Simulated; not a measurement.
Base system: TiC in the rock salt structure (space group Fm-3m, No. 225; a = 4.333 Å; relaxed with 0.1 eV smearing). Axes: x, y, z lie along the cube axes.

All numbers come from PBE, no spin-orbit coupling, earlier PAW set.

Now apply this change: a pure shear with ε_xz = ε_zx = -0.0191, atoms relaxed at fixed cell.

Task: Predict the stress tensor and what it implies for the stiffness.

Result: Stress of the strained cell less that of the base (GPa, compression positive):
```
    0.1     0.0     6.5
    0.0     0.1     0.0
    6.5     0.0     0.1
```

Then −Δσ/γ with γ = 2ε = -0.0382 gives secant stiffness values (nonlinear terms included at this strain): C55 ≈ 169 GPa.

As a check, the harmonic strain energy −½ V₀ Δσ:ε is 7.8 meV/atom; the computed energy rise is 7.8 meV/atom.

No phonon test of stability was made. The final runs are not spin-polarised.
